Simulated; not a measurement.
**(Ga,Zn)(P,S): Ga$_{7}$ZnP$_{7}$S**

A 32-atom cell of (Ga,Zn)(P,S) started in the zinc blende structure, site fractions Ga 0.875, Zn 0.125, P 0.875, S 0.125, short-range order -0.05 among the nearest mixed sites of the first mixed sublattice (0 is random, a negative value favours unlike neighbours), space group P1 at the end.

The mixing enthalpy is taken against the end members in the zinc blende type, relaxed in the same cell and mesh.

These are PBE (plane waves to 420 eV, PAW) values and carry that method's errors. Spin–orbit coupling is left out; PBE gaps are too small against experiment. Its k-point mesh 3×3×3, Fermi–Dirac width 0.01 eV.

* **volume per atom**: 20.87 Å³
* **Ga–P bonds (within 1.22 times the sum of covalent radii)**: 2.377 Å on average, from 2.337 to 2.413 (50)
* **Ga–S bonds (within 1.22 times the sum of covalent radii)**: 2.449 Å on average, from 2.366 to 2.517 (6)
* **P–Zn bonds (within 1.22 times the sum of covalent radii)**: 2.358 Å on average, from 2.355 to 2.368 (6)
* **S–Zn bonds (within 1.22 times the sum of covalent radii)**: 2.468 Å on average, from 2.461 to 2.476 (2)
* **mixing enthalpy per site of the first mixed sublattice**: 60 meV
* **departure of the mean lattice parameter from Vegard's line**: under 0.15 %, inside the noise of the relaxations
* **PBE gap over the mesh and listed points off it**: 1.32 eV

```xyz
32
Lattice="-5.5100 5.5030 5.5014 5.5113 -5.5051 5.5048 5.5106 5.5057 -5.5034" Properties=species:S:1:pos:R:3 pbc="T T T"
Ga     5.5066     2.7708    -2.7179
Ga     5.5121     0.0411     0.0277
Ga     5.5104    -2.7926     2.7240
Ga     2.7209     5.5090    -2.7680
Ga    -0.0628    -0.0819    -0.0956
Ga     2.8412     2.7963    -0.0586
Ga     2.7814    -0.0648     2.8070
Ga     5.5271     2.7301     2.7690
Zn     2.7208    -2.7838     5.4708
Ga     0.0381     5.5217    -0.0110
Ga    -0.0136     2.7881     2.8162
Ga     2.7885     5.5206     2.7563
Ga     0.0113     0.0230     5.4889
Ga     2.7247     2.7440     5.5169
Zn    -2.7855     5.5402     2.7766
Ga    -2.7853     2.7572     5.5020
P      1.3698    -1.3642     4.1411
P      6.8986     1.3921     1.3866
P      1.3637     4.1026    -1.3773
P     -1.4052     1.3750     4.1114
S      1.3721     1.3851     1.3617
P      4.1474     4.1307     1.3903
P      4.1125     1.3743     4.1436
P     -4.1085     4.1146     4.1095
S     -1.3281     4.1186     1.3676
P      1.3766     6.8815     1.4009
P      1.3924     4.1569     4.1271
P      4.1402    -4.1058     4.1359
P      1.3869     1.3605     6.8664
P      4.1205     4.1261    -4.1159
P      4.1418     1.3548    -1.3835
P      4.1268    -1.3780     1.3621
```
